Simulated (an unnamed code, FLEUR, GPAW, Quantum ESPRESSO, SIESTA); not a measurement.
# CrO₂ (P4_2/mnm, 6 atoms in the cell) computed with different codes at matched settings

Self-consistent single point, at a second geometry (lattice scaled by 0.98). First geometry:

```yaml
crystal:
  lattice:
    - [4.45328, 0.00000, 0.00000]
    - [0.00000, 4.45328, 0.00000]
    - [0.00000, 0.00000, 2.94303]
  atoms:
    - { symbol: Cr, position: [0.00000, 0.00000, 0.50000], spin: 3.0 }
    - { symbol: Cr, position: [0.50000, 0.50000, 0.00000], spin: 3.0 }
    - { symbol: O, position: [0.19726, 0.19726, 0.00000] }
    - { symbol: O, position: [0.80274, 0.80274, 0.00000] }
    - { symbol: O, position: [0.30274, 0.69726, 0.50000] }
    - { symbol: O, position: [0.69726, 0.30274, 0.50000] }
```
(The spins are starting values, not results.)

Shared settings, as the unnamed code writes them: kpoints.mp_grid.grid = 5 5 7; scf.occupations.method = gaussian; scf.occupations.width = 0.272 eV. Potentials and cutoffs stand in the table.

| code | model | ΔF from the first geometry (meV/atom) | pressure (GPa) | largest force (eV/Å) | size of the net moment (μB/atom) | cutoff |
|---|---|---|---|---|---|---|
| GPAW | PBE, GPAW PAW datasets PBE (gpaw-data 1.0.1) | 36.9 | – | 0.083 | 0.67 | 900 eV |
| Quantum ESPRESSO | PBE, SSSP 1.1.2 efficiency (PBE) pseudopotentials | 16.3 | 12.60 | 0.039 | 0.67 | 55 Ry |
| unnamed code | PBE, default PAW files | 16.0 | 11.94 | 0.035 | 0.67 | 420 eV |
| FLEUR | PBE, all-electron FLAPW (FLEUR), scalar-relativistic valence | – | – | 0.010 | 0.67 | Kmax 4.7 1/bohr |
| SIESTA | GGA PBE, numerical atomic orbitals TZP, PseudoDojo PBE standard norm-conserving potentials (rewritten from UPF to PSML) | 6.5 | 9.98 | 0.026 | 0.67 | grid 350 Ry |

For the unnamed code (by 0.6 GPa) the energy change implies a higher mean pressure, against the two pressures, than for the other programs: a sign of finite-basis (Pulay) stress.

A dash marks a value that a program does not give, or that is left out as unsure.

On the unnamed code's run: the magnetic order is the one reached from the typed start; others were not searched systematically.

The spread over the programs that give each value: ΔF from the first geometry within 30.4 meV/atom; pressure within 2.62 GPa; largest force within 0.073 eV/Å; size of the net moment within 0.00 μB/atom.

SIESTA uses small atom-centred bases, whose incompleteness enters pressures, forces and empty levels differently from a plane-wave cutoff. FLEUR treats all electrons, but the usual bases taken here (sphere radii, linearisation, local orbitals, empty states) were not tested for convergence, so the values are no reference for the others. The unnamed code's pressure is given at a fixed set of plane waves, as the other plane-wave codes print theirs; with its correction for the finite basis it is 12.89 GPa (the shift of 0.95 GPa shows how far the cutoff is from converged). The pressure of GPAW is left out: its cutoff lies under the one at which its stress was checked. GPAW's Cr dataset also freezes the 3s and 3p shells (6 valence electrons, against 14 in the unnamed code and Quantum ESPRESSO), a likely reason for its much larger ΔF under compression. In the pressure, SIESTA (by 2.29) lies more than 1 GPa from the median of the plane-wave programs.

The starting cell comes from a database of computed structures (which also holds hypothetical and non-ambient phases and stackings), without a prior relaxation at this level. Its lattice was rescaled by a random factor within 2.5 % of one. For this run, on top of that: lattice scaled by 0.98.

Keys are those of the unnamed code.
